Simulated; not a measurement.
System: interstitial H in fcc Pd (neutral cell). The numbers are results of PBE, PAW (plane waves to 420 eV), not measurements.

32-site cell at the relaxed PBE lattice, a 3×3×3 k-point mesh shifted by half a step, smearing 0.10 eV, spin-restricted, no finite-size correction. Energies are static. Sites that were not tried may lie lower.

Barriers: single points on a 5×5×5 k-point mesh shifted by half a step at the bands' geometries.

Relaxed starting cell (atoms counted from 1):

```yaml
crystal:
  lattice:
    - [7.88738, 0.00000, 0.00000]
    - [0.00000, 7.88738, 0.00000]
    - [0.00000, 0.00000, 7.88738]
  atoms:
    - { symbol: Pd, position: [0.99869, 0.99882, 0.00060] }
    - { symbol: Pd, position: [0.99871, 0.99883, 0.50274] }
    - { symbol: Pd, position: [0.99871, 0.50094, 0.00061] }
    - { symbol: Pd, position: [0.99871, 0.50093, 0.50274] }
    - { symbol: Pd, position: [0.50083, 0.99880, 0.00060] }
    - { symbol: Pd, position: [0.50081, 0.99882, 0.50273] }
    - { symbol: Pd, position: [0.50083, 0.50095, 0.00060] }
    - { symbol: Pd, position: [0.50082, 0.50095, 0.50273] }
    - { symbol: Pd, position: [0.99685, 0.24990, 0.25175] }
    - { symbol: Pd, position: [0.99929, 0.24990, 0.75162] }
    - { symbol: Pd, position: [0.99927, 0.74986, 0.25169] }
    - { symbol: Pd, position: [0.99978, 0.74987, 0.75166] }
    - { symbol: Pd, position: [0.50270, 0.24988, 0.25168] }
    - { symbol: Pd, position: [0.50026, 0.24988, 0.75166] }
    - { symbol: Pd, position: [0.50026, 0.74988, 0.25165] }
    - { symbol: Pd, position: [0.49975, 0.74990, 0.75170] }
    - { symbol: Pd, position: [0.24968, 0.99700, 0.25171] }
    - { symbol: Pd, position: [0.24976, 0.99940, 0.75163] }
    - { symbol: Pd, position: [0.24977, 0.50273, 0.25172] }
    - { symbol: Pd, position: [0.24978, 0.50037, 0.75164] }
    - { symbol: Pd, position: [0.74980, 0.99936, 0.25168] }
    - { symbol: Pd, position: [0.74977, 0.99987, 0.75167] }
    - { symbol: Pd, position: [0.74976, 0.50039, 0.25168] }
    - { symbol: Pd, position: [0.74975, 0.49989, 0.75167] }
    - { symbol: Pd, position: [0.24971, 0.24989, 0.99875] }
    - { symbol: Pd, position: [0.24979, 0.24993, 0.50444] }
    - { symbol: Pd, position: [0.24974, 0.74987, 0.00117] }
    - { symbol: Pd, position: [0.24978, 0.74987, 0.50214] }
    - { symbol: Pd, position: [0.74980, 0.24988, 0.00115] }
    - { symbol: Pd, position: [0.74974, 0.24988, 0.50217] }
    - { symbol: Pd, position: [0.74978, 0.74988, 0.00167] }
    - { symbol: Pd, position: [0.74975, 0.74989, 0.50169] }
    - { symbol: H, position: [0.25055, 0.24936, 0.24960] }
```

End state 1 differs by these moves (Å; atoms that move under 0.08 Å are left out):

```csv
atom,element,Δx,Δy,Δz
33,H,0.98,0.99,1.00
```

Task: What forward and backward barriers to end state 1 does PBE, PAW give?

Result: forward 0.16 eV, backward 0.11 eV; at the saddle point atom 33 has neighbours 3 Pd at 1.71 Å. The saddle point's order was not checked, and it lies on a symmetry element of the cell, where a band can be held.
